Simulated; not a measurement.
Cost and result by functional for the adsorption energy of F on the (111) surface of silicon (2x2 Si adatom at T4; a constructed slab, bottom: 4 H on 4 bottom sites), one in a cell of 52 Å², started at the site 'bridge Si-Si (span 4.5 Å)', in the program (plane waves, PAW). Single points on the PBE structure, on one kind of machine; costs are rough ratios of the slab run's core time (references not counted) to the cheapest single point. r2SCAN's cost holds its higher cutoff (500 against 420 eV). Differences are taken against r2SCAN for comparison alone: no measured value is at hand, so the table doesn't rank accuracy.

Set-up: 38 atoms, 12.9 Å thick at the start with caps and adatoms under the adsorbate (thin: gaps and levels are the slab's own); mesh 3x3x1; 0.01 eV smearing; dipole correction on; 20 atoms held, the rest relaxed; held to the start's symmetry, so lower structures may exist; spin-polarised, ending with about 1.0 μB a cell; orders that need a larger cell were not tried, no spin-orbit, no U, no dispersion correction. At the end it is bonded to Si. In PBE this state lies 0.09 eV over the lowest of the starts that converged ('top Si #2'). These notes are the PBE run's. r2SCAN: The program's check for a lower electronic state was not made. Adsorption energies are against ½ F2(g). A negative adsorption energy means that the adsorbate is more stable on the surface than in its reference.

| functional | relative cost | adsorption energy (eV) | less r2SCAN (eV) |
|---|---|---|---|
| RPBE | 1 | -4.24 | 0.47 |
| r2SCAN | 2 | -4.71 | 0.00 |
| PBE (the relaxed run's value) | – | -4.34 | 0.37 |

The values span 0.47 eV, while the single points' costs differ by a factor of roughly 2. Differences are of unrounded values.

The program is a first-principles code.
